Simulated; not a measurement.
An input (PBE (PAW; 420 eV plane waves; spin-orbit coupling left out)):

Input:
```yaml
crystal:
  lattice:
    - [-3.7322568248, 3.7322568248, 2.5061838158]
    - [3.7322568248, -3.7322568248, 2.5061838158]
    - [3.7322568248, 3.7322568248, -2.5061838158]
  atoms:
    - { symbol: W, position: [0.25, 0.75, 0.5] }
    - { symbol: Se, position: [0.75, 0.25, 0.5] }
    - { symbol: W, position: [0.5, 0.5, 0] }
    - { symbol: Se, position: [0, 0, 0] }
    - { symbol: Zn, position: [0.875, 0.3767398851, 0.0017398851] }
    - { symbol: Zn, position: [0.375, 0.8732601149, 0.9982601149] }
    - { symbol: Zn, position: [0.1267398851, 0.125, 0.5017398851] }
    - { symbol: Zn, position: [0.6232601149, 0.625, 0.4982601149] }
basis: { ecutwfc: 420, ecutrho_ratio: 4, xc_grid: 2, fft_grid_basis: typed }
kpoints: { mp_grid: { grid: [11, 11, 11] } }
hamiltonian:
  xc: pbe
  dispersion: none
  pseudopotentials: { kind: paw }
scf: { occupations: { method: fermi_dirac, width: 0.05 }, convergence: { dr2_threshold: 0.0000000008 } }
output: { forces: true, stress: true }
checkpoint: { write: state.ck, write_every: 1000 }
```

Task: Which symmetry and how many k-points will the program report, and about how many plane waves at Γ?

Result: Space group I-42d (ITA 122) with 8 operations, k-points 126 of 1331, and 2737 plane waves at Γ.

These are small ordered cells, not random alloys; other orderings at the same x differ. No phonon test of stability was made. All final runs are without spin polarisation. The cell was made from ZnSe by this change: x(W) = 0.5, 8 atoms, I-42d. Zn2WSe has a high density of states at the Fermi level and may be magnetic at this level. Under x(W) = 0.5, 8 atoms, I-42d the cell changed shape so far that it is another structure.
